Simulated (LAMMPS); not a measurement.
LAMMPS 22 Jul 2025, classical MD, Vashishta (SiO.1990.vashishta): SiO2, 24000 atoms.

```text
units metal
atom_style atomic
read_data unit.data
replicate 10 10 10
pair_style vashishta
pair_coeff * * SiO.1990.vashishta Si O
velocity all create 3000 4928 dist gaussian loop geom
fix 1 all nve
fix 2 all langevin 1500 1500 0.04 9876 zero yes
timestep 0.001
thermo 100
run 300
reset_timestep 0
write_restart start.rst
```

```text
read_restart start.rst
pair_style vashishta
pair_coeff * * SiO.1990.vashishta Si O
neighbor 2.0 bin
neigh_modify every 1 delay 0 check yes
fix 1 all nve
timestep 0.001
thermo_style custom step temp pe etotal press
thermo_modify format float %.10g
thermo 100
group probe id 1:48
dump probe probe custom 1000000 forces.txt id fx fy fz
dump_modify probe sort id format float %.8g
run 400
```

box: 73.0 × 73.0 × 73.0 Å.

start: generated ideal β-cristobalite lattice, warmed in an untimed run.

Compared values: energy and forces of the first step, drift over the run.

Hardware: Arm Neoverse V2, 96 cores on 1 socket, no SMT, 1 L3 cache group.

Wall times, medians of two to five repeats, each run alone on the node (launch to exit). Processes are pinned to neighbouring cores unless said otherwise. The build: PyPI wheel: MPICH, OPENMP and OPT packages; another build can shift the numbers. Scratch files lie in a memory file system. A preparatory run goes ahead and isn't timed.

Measured:

```
cores    layout  wall time
-----  --------  ---------
2       2 ranks     38.4 s
4       4 ranks     19.4 s
8       8 ranks     9.85 s
32     32 ranks     2.65 s
48     48 ranks     1.86 s
64     64 ranks     1.48 s
```

### Question
Take a serial part s and a parallel part w, T = s + w/p on p cores. What does the fit give for 16 ranks and for 88 ranks, and what is measured?

### Answer
A fit of relative deviations gives s = 0.278 s and w = 76.3 core-seconds; it misses the rows shown by at most 1 %.

```tsv
cores	layout	fit	measured	measured against fit
16	16 ranks	5.05 s	5.07 s	+0 %
88	88 ranks	1.15 s	1.23 s	+7 %
```

Efficiency, counted from 2 cores, stays above one half up to 88 cores, the most tried. The shortest time, 1.2 s, comes at 88 cores. The share that grows most is that of set-up, start and exit outside the loop: from 0.80 % of the time on 2 cores to 23 % on 88. The largest part on 88 cores, pair forces (Pair), takes 37 s on 2 and 0.83 s there.
